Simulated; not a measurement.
Sn, element substitutions

The parent structure is Sn (space group I4_1/amd, No. 141; a = 5.8331 Å, c = 3.1580 Å).

Each row replaces one element on all its sites; cell and atoms are relaxed.

Computed with DFT with PBEsol, PAW potentials and a 420 eV plane-wave cutoff, without spin-orbit coupling, earlier PAW set.

For the base:

| Quantity | Result |
|---|---|
| Shortest interatomic distance | 3.022 Å |

The aim is a shortest interatomic distance between 2.265 Å and 2.446 Å. Which of these changes reaches it?
A. Sn → C
B. Sn → V
C. Sn → Cd

B, Sn → V. It gives 2.376 Å; Sn → C gives 1.539 Å; Sn → Cd gives 2.875 Å. Changes not listed may reach it too

No phonon test of stability was made. As relaxed here, Cd and V are hypothetical phases, not in the database extracts checked. Starting moments died away, wholly or in part, for Sn → V; another magnetic solution may exist. All final runs are without spin polarisation. C (to Fd-3m) changed shape or symmetry markedly on relaxing and may have left the parent's structure type.
